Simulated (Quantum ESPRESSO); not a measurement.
Convergence test for AlCd3 (I4/mmm, 4 atoms in the cell)

```yaml
crystal:
  lattice:
    - [2.20212, -2.20212, 4.48219]
    - [2.20212, 2.20212, 4.48219]
    - [-2.20212, -2.20212, 4.48219]
  atoms:
    - { symbol: Al, position: [0.00000, 0.00000, 0.00000] }
    - { symbol: Cd, position: [0.50000, 0.25000, 0.75000] }
    - { symbol: Cd, position: [0.50000, 0.75000, 0.25000] }
    - { symbol: Cd, position: [0.00000, 0.50000, 0.50000] }
```

Method: PBEsol, GBRV 1.5 ultrasoft (PBESOL) pseudopotentials (plane waves; Quantum ESPRESSO).

The starting cell comes from a database of computed structures (which also holds hypothetical and non-ambient phases and stackings), without a prior relaxation at this level. Its lattice was rescaled by a random factor within 2.5 % of one. In the base run, with a pressure of about -4 GPa the cell is away from its equilibrium volume at this level.

Held fixed: occupations = smearing; smearing = cold; degauss = 0.0147 Ry; potentials = {Al: al_pbesol_v1.uspp.F.UPF, Cd: cd_pbesol_v1.uspp.F.UPF}; K_POINTS = automatic 7 7 7 0 0 0; conv_thr = 1e-11 Ry. Moved along with it: ecutrho, at five times ecutwfc (80 Ry in the first row, 200 Ry at ecutwfc = 40 Ry, 400 Ry in the last row), so the table shows the joint effect of both cutoffs.

ΔF is the free energy per atom less that of the last row (80 Ry).

| ecutwfc | ΔF (meV/atom) | pressure (GPa) | plane waves | iterations |
|---|---|---|---|---|
| 16 Ry | 10165.4 | -350.78 | 655 | 12 |
| 20 Ry | 1630.1 | -81.45 | 901 | 11 |
| 24 Ry | 240.3 | -15.60 | 1202 | 11 |
| 28 Ry | 114.6 | -4.11 | 1482 | 11 |
| 32 Ry | 109.9 | -4.56 | 1815 | 11 |
| 36 Ry | 87.1 | -4.93 | 2158 | 11 |
| 40 Ry | 71.6 | -4.28 | 2529 | 11 |
| 46 Ry | 68.8 | -4.01 | 3106 | 11 |
| 52 Ry | 56.3 | -4.87 | 3750 | 11 |
| 60 Ry | 21.2 | -5.06 | 4629 | 11 |
| 70 Ry | 1.40 | -4.03 | 5826 | 11 |
| 80 Ry | 0.00 | -4.06 | 7116 | 11 |

Energy within 2 meV/atom of the last row: from ecutwfc = 70 Ry with ecutrho = 350 Ry on; the one before it is off by 21 meV/atom. Only the last setting checks this, so the series should go further.
